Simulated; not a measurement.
Cell and atoms of amorphous In$_{40}$O$_{60}$: The frame is taken from the quench, at a set temperature of 300 K (mean kinetic temperature of the stretch 338 K), run with the CHGNet potential and a short-range wall. O atoms were pushed apart under 1.9 Å during the dynamics, to hinder bonds among them. The volume is set by the preparation, not predicted. It is a model cell: composition and starting density were chosen by hand, and all elements were melted together. Levels lie close to the Fermi energy in this frame, and no moments were tried. The stretch lasted under a few ps.

```
CELL_PARAMETERS angstrom
     11.42361     0.00000     0.00000
      0.00000    11.42361     0.00000
      0.00000     0.00000    11.42361
ATOMIC_POSITIONS crystal
  In 0.05624 0.99700 0.34692
  In 0.39480 0.00444 0.87749
  In 0.36574 0.77194 0.20448
  In 0.68083 0.94486 0.81328
  In 0.04824 0.43482 0.93605
  In 0.98004 0.53542 0.42480
  In 0.81642 0.82976 0.35783
  In 0.92129 0.71048 0.91694
  In 0.51814 0.65527 0.70472
  In 0.20594 0.48363 0.69495
  In 0.01301 0.28812 0.22100
  In 0.55254 0.82213 0.48854
  In 0.25806 0.70641 0.88290
  In 0.24077 0.19967 0.73327
  In 0.12820 0.96689 0.89282
  In 0.28114 0.90261 0.59043
  In 0.63761 0.81410 0.08636
  In 0.74673 0.28590 0.02966
  In 0.77932 0.64842 0.61598
  In 0.47369 0.38080 0.55172
  In 0.04441 0.75686 0.61843
  In 0.30862 0.27034 0.01288
  In 0.89779 0.94056 0.07733
  In 0.24579 0.50376 0.18857
  In 0.32618 0.03178 0.28766
  In 0.77136 0.11346 0.28616
  In 0.58932 0.23289 0.79667
  In 0.83927 0.52700 0.16806
  In 0.48406 0.31611 0.25786
  In 0.89650 0.14711 0.80524
  In 0.54941 0.08483 0.09307
  In 0.09756 0.73714 0.17394
  In 0.52160 0.53026 0.00788
  In 0.77293 0.34775 0.51557
  In 0.21004 0.29260 0.44601
  In 0.79094 0.04665 0.56333
  In 0.77376 0.43336 0.78592
  In 0.61372 0.58118 0.33223
  In 0.48301 0.10353 0.55804
  In 0.30706 0.62102 0.45933
  O  0.03801 0.80229 0.00216
  O  0.65216 0.50699 0.16209
  O  0.97018 0.84967 0.22612
  O  0.34796 0.03304 0.69891
  O  0.91098 0.71448 0.73351
  O  0.64250 0.22614 0.18615
  O  0.39660 0.22081 0.44682
  O  0.08028 0.10728 0.75236
  O  0.28826 0.88261 0.94212
  O  0.95258 0.10954 0.21775
  O  0.63659 0.35937 0.65487
  O  0.91452 0.54759 0.98830
  O  0.37872 0.52157 0.62289
  O  0.41498 0.61348 0.86608
  O  0.80166 0.48757 0.36578
  O  0.71955 0.99474 0.14297
  O  0.99857 0.59303 0.24218
  O  0.56621 0.41627 0.40565
  O  0.17449 0.13461 0.35713
  O  0.46241 0.69140 0.35024
  O  0.13561 0.60864 0.53816
  O  0.39172 0.17955 0.18532
  O  0.68538 0.92711 0.45075
  O  0.22689 0.65966 0.29794
  O  0.71449 0.72934 0.23578
  O  0.15542 0.83676 0.73913
  O  0.49428 0.69765 0.09527
  O  0.39118 0.74366 0.57958
  O  0.72003 0.18797 0.44946
  O  0.61057 0.08129 0.68051
  O  0.42098 0.95913 0.45616
  O  0.24129 0.65948 0.07116
  O  0.67824 0.58917 0.76910
  O  0.11596 0.90026 0.50260
  O  0.89608 0.71163 0.48482
  O  0.88009 0.34596 0.12524
  O  0.58112 0.83559 0.69929
  O  0.40281 0.41353 0.10566
  O  0.47679 0.17828 0.94928
  O  0.11650 0.58076 0.82745
  O  0.04372 0.36721 0.38364
  O  0.16795 0.32896 0.61995
  O  0.42697 0.24979 0.68865
  O  0.89342 0.98979 0.41868
  O  0.24646 0.11713 0.93726
  O  0.84080 0.97433 0.73240
  O  0.78287 0.83307 0.96353
  O  0.30054 0.43084 0.36440
  O  0.46774 0.93780 0.18771
  O  0.63021 0.64728 0.51993
  O  0.97484 0.04864 0.95876
  O  0.90036 0.33527 0.87192
  O  0.85789 0.21064 0.63907
  O  0.22052 0.88358 0.22986
  O  0.20405 0.36122 0.86117
  O  0.14522 0.36375 0.10910
  O  0.55427 0.93256 0.94930
  O  0.64663 0.39513 0.91790
  O  0.73322 0.15469 0.88928
  O  0.87270 0.48010 0.61144
```

All values below come from PBE, scalar-relativistic without spin-orbit coupling (plane waves to 420 eV, PAW). Sampling: the zone centre alone; Fermi-Dirac width 0.02 eV; no spin polarisation. One k-point is coarse where levels lie close to the Fermi energy, as here: forces can move by some tenths of an eV/Å on a denser mesh.

### Question
What static pressure (without the ions' kinetic part) does the frame have on this sampling and cutoff?

### Answer
-2.51 GPa

### Question
Give the forces on the atoms.

### Answer

```csv
atom,Fx,Fy,Fz
In1,0.35,-1.08,-0.14
In2,1.12,0.81,0.10
In3,0.54,-0.39,-0.51
In4,0.14,-0.76,-0.36
In5,0.57,-0.65,-0.07
In6,-0.44,0.83,0.15
In7,0.69,-0.98,-0.40
In8,-1.22,-0.38,-2.43
In9,-0.96,0.27,0.54
In10,-0.01,0.98,0.82
In11,1.26,-1.00,0.77
In12,-1.98,-1.33,0.76
In13,-0.75,0.11,0.94
In14,-0.66,0.12,1.15
In15,-1.18,0.48,-0.64
In16,-0.76,-0.91,-0.05
In17,-0.72,0.26,0.38
In18,-0.40,-0.25,-0.64
In19,1.13,-0.19,0.97
In20,-0.56,-0.75,1.28
In21,-0.28,0.56,-0.87
In22,-0.31,0.13,0.14
In23,0.16,0.39,0.00
In24,0.00,0.09,0.54
In25,0.74,0.09,-0.05
In26,0.15,-0.12,0.29
In27,-0.97,0.24,-0.61
In28,-0.21,0.32,0.71
In29,0.31,0.95,1.50
In30,2.23,-0.46,-0.10
In31,-0.32,-1.16,0.45
In32,0.71,-0.27,-0.21
In33,0.19,0.58,0.40
In34,0.44,0.48,0.29
In35,-0.19,0.11,-0.49
In36,-0.11,0.62,1.08
In37,0.27,0.73,-1.19
In38,0.90,0.41,-0.09
In39,-0.63,0.04,0.58
In40,0.69,-0.24,-0.27
O41,1.29,1.47,0.50
O42,-0.28,-0.44,-1.01
O43,-1.61,1.66,1.22
O44,-0.16,0.18,-0.15
O45,-0.46,-0.07,0.24
O46,0.17,-0.24,-0.51
O47,0.48,0.60,-0.16
O48,0.60,-0.36,0.26
O49,-0.97,-1.44,0.07
O50,-0.41,0.59,0.25
O51,0.56,0.00,0.08
O52,-0.81,0.17,0.72
O53,-0.18,-0.36,-0.36
O54,0.84,-0.33,-0.69
O55,0.23,-0.25,0.14
O56,0.48,0.02,0.57
O57,-0.31,-0.58,-0.24
O58,-0.13,-0.60,-1.58
O59,0.63,-0.35,-0.52
O60,0.03,0.19,0.39
O61,-0.44,-0.71,0.65
O62,-0.43,-0.53,-0.50
O63,0.48,0.46,-0.27
O64,0.30,-0.47,-0.20
O65,0.73,0.19,0.78
O66,1.26,-0.29,0.67
O67,0.78,-0.30,-0.70
O68,-0.69,1.00,0.02
O69,-0.29,-0.83,-1.37
O70,0.71,-0.01,0.19
O71,-0.88,0.55,-0.02
O72,-0.20,-0.49,0.04
O73,0.41,0.45,-0.05
O74,0.66,-0.35,0.12
O75,0.62,0.27,-0.30
O76,-0.44,0.77,0.11
O77,0.00,-0.82,-0.46
O78,-0.06,0.19,-0.07
O79,0.13,0.05,-0.69
O80,0.67,0.43,-0.22
O81,0.12,-0.71,-0.23
O82,0.29,-0.91,-0.88
O83,-0.35,0.44,0.23
O84,-0.69,0.45,-0.09
O85,0.25,-0.07,-0.77
O86,-0.38,0.22,-0.50
O87,-0.26,-0.38,0.32
O88,0.47,0.60,-0.66
O89,-0.09,0.49,0.27
O90,-0.89,0.37,-0.47
O91,0.07,0.16,-0.20
O92,0.22,-0.36,0.10
O93,-0.38,0.19,-0.79
O94,-0.17,1.49,0.45
O95,0.90,-0.71,0.04
O96,0.13,0.11,-0.34
O97,0.14,0.86,0.01
O98,-1.00,-0.29,0.67
O99,-0.95,0.14,1.24
O100,-0.64,-0.18,-0.08
```
(forces in eV/Å)
